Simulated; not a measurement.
How the bulk modulus B0 of TaN₃ (model structure, started from the ReO3 type, Pm-3m, No. 221, 4 atoms in the cell) moves with the method

No measured value is used here.

```csv
level (code),value (GPa),cell (Å³/atom)
LDA,163,16.15
PBE,148,16.92
PBEsol,156,16.50
r²SCAN,160,16.64
```

Density-functional levels without +SOC have no spin–orbit coupling. LDA, PBE, PBEsol, r²SCAN: the bulk modulus is −V dP/dV from two relaxed cells at ±2 % in volume. Each level is taken at its own relaxed cell. Cutoffs differ between the levels. The program's density-functional and Hartree–Fock values are scalar-relativistic unless marked +SOC, with PAW data made under PBE.

A model structure was made by putting elements into a prototype or built by hand; it is no filed structure, need not be a known phase, and can be a saddle point held by its symmetry.

The program is a quantum-chemistry and plane-wave code.
